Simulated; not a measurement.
## A computed series for hypothetical fluorite IrS2: element substitutions

Base system: IrS2 in the fluorite structure (space group Fm-3m, No. 225; a hypothetical phase, not in the database extracts checked).

```
IrS2
1.0
    0.00000     2.90763     2.90763
    2.90763     0.00000     2.90763
    2.90763     2.90763     0.00000
Ir S
1 2
Direct
  0.00000   0.00000   0.00000
  0.25000   0.25000   0.25000
  0.75000   0.75000   0.75000
```

Each row replaces one element on all its sites; cell and atoms are relaxed.

All numbers come from r2SCAN (PAW, spin-orbit coupling left out).

Candidates:
(a) S → Se
(b) Ir → Ru
(c) S → Pt

Before the change:

Volume per atom: 16.39 Å³

Task: Order them by volume per atom, highest first.

Result: (a) S → Se (19.12 Å³), (c) S → Pt (17.89 Å³), (b) Ir → Ru (15.62 Å³)

Relaxations started from symmetric cells, and stability against distortions was not tested. As relaxed here, IrSe2, RuS2 and IrPt2 are hypothetical phases, not in the database extracts checked. The final runs are not spin-polarised. An odd electron count without spin: IrSe2, IrS2 and IrPt2.
